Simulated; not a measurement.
Amorphous Si28C28H20, 76 atoms at 2.20 g/cm³, one PBE-relaxed geometry, zone centre. Methods: PBE, scalar-relativistic without spin-orbit coupling; r2SCAN, scalar-relativistic without spin-orbit coupling; HSE06, scalar-relativistic without spin-orbit coupling. Plane waves to 420 eV (r2SCAN 500 eV); exact exchange is cut at the cell's faces. The spacing between the highest filled and the lowest empty level changes strongly with the k-points in so small a cell, so it is a value of this cell and of the zone centre, not the glass's gap. The higher rungs were started with moments on some atoms, which died out.

A CHGNet melt-quench gave the starting glass, which DFT then relaxed. The hot cell started wider than the set density and was brought back towards it in steps. It is the lowest in DFT energy of 2 quenches. It is a model cell: composition and starting density were chosen by hand, and all elements were melted together. No dispersion term was used. Its density started from a set value of 2.20 and ended at 2.20 g/cm³. The quench (nominally 460 K/ps over its main leg) was far faster than any real one, so the model tends to hold more defects than a real film. Values belong to this one cell and scatter from quench to quench. The volume was held where the preparation left it, at a PBE pressure of 2.4 GPa. Stress components on the final sampling reach 4.8 GPa. On a 2×2×2 Γ-centred mesh force components of up to 0.18 eV/Å stay, since the relaxation ran on one k-point at (1/4, 1/4, 1/4).

The relaxation ran on one k-point at (1/4, 1/4, 1/4). At PBE the gap is 0.15 eV on a 2×2×2 Γ-centred mesh, and the spacing at the zone centre alone 0.57 eV.

**Question.** What zone-centre spacing does r2SCAN give, roughly?

**Answer.** 0.65 eV (+0.08 eV against PBE).

**Question.** What zone-centre spacing does HSE06 give, roughly?

**Answer.** 1.01 eV (+0.44 eV against PBE).

The highest filled and the lowest empty state spread over these numbers of atoms (participation numbers): PBE: 28.9 and 23.9; r2SCAN: 29.1 and 22.8; HSE06: 28.1 and 21.8.
